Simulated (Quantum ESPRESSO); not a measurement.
## Variants of one calculation on Sn2Pt (Fm-3m, 3 atoms in the cell)

```
CELL_PARAMETERS angstrom
     -3.21950     0.00000     3.21950
      0.00000     3.21950     3.21950
     -3.21950     3.21950     0.00000
ATOMIC_POSITIONS crystal
  Sn 0.25000 0.25000 0.25000
  Sn 0.75000 0.75000 0.75000
  Pt 0.00000 0.00000 0.00000
```

Base run A: PBEsol, GBRV 1.5 ultrasoft (PBESOL) pseudopotentials (Quantum ESPRESSO 7.5), self-consistent single point.

Its settings: ecutwfc = 40 Ry; ecutrho = 320 Ry; occupations = smearing; smearing = fermi-dirac; degauss = 0.0036749 Ry; potentials = {Sn: sn_pbesol_v1.4.uspp.F.UPF, Pt: pt_pbesol_v1.4.uspp.F.UPF}; K_POINTS = automatic 6 6 6 1 1 1; conv_thr = 1e-11 Ry.

The starting cell comes from a database of published, mostly measured structures (it also holds non-ambient and calculated ones), without a prior relaxation at this level. Spin polarisation is off.

ΔF is the free energy per atom less that of run A. A dash stands where there is no value to compare (another energy zero or no entropy term, no result, no spin, no clean gap, or a mesh too coarse for one). Absolute energies have different zeros for different potentials, functionals, Hubbard and dispersion terms and are not compared across them.

Runs:
- B: degauss: 0.0036749 Ry → 0.036749 Ry
- C: ecutrho: 320 Ry → 120 Ry
- D: K_POINTS: automatic 6 6 6 1 1 1 → automatic 4 4 4 0 0 0
- E: lattice scaled by 1.015; ecutwfc: 40 Ry → 24 Ry; ecutrho: 320 Ry → 192 Ry
- F: mixing_beta: default → 0.1
- G: pseudopotentials: {Sn: sn_pbesol_v1.4.uspp.F.UPF, Pt: pt_pbesol_v1.4.uspp.F.UPF} → {Sn: sn_pbe_v1.4.uspp.F.UPF, Pt: pt_pbe_v1.4.uspp.F.UPF}; input_dft: default → vdw-df2-b86r [rev-vdW-DF2]
- H: mixing_ndim: default → 12

```
run  ΔF (meV/atom)  pressure (GPa)  k-points
---  -------------  --------------  --------
A             0.00            0.08        28
B           -163.2            1.89        28
C            -0.29            0.19        28
D             0.57            0.26         8
E           1438.1          -43.47        28
F             0.00            0.08        28
G                –            3.32        28
H             0.00            0.08        28
```

Run B against A: The free energy drops by 163 meV/atom and the pressure goes from 0.08 to 1.89 GPa.

Run D against A: The free energy hardly moves (within 1 meV/atom) and the pressure goes from 0.08 to 0.26 GPa.
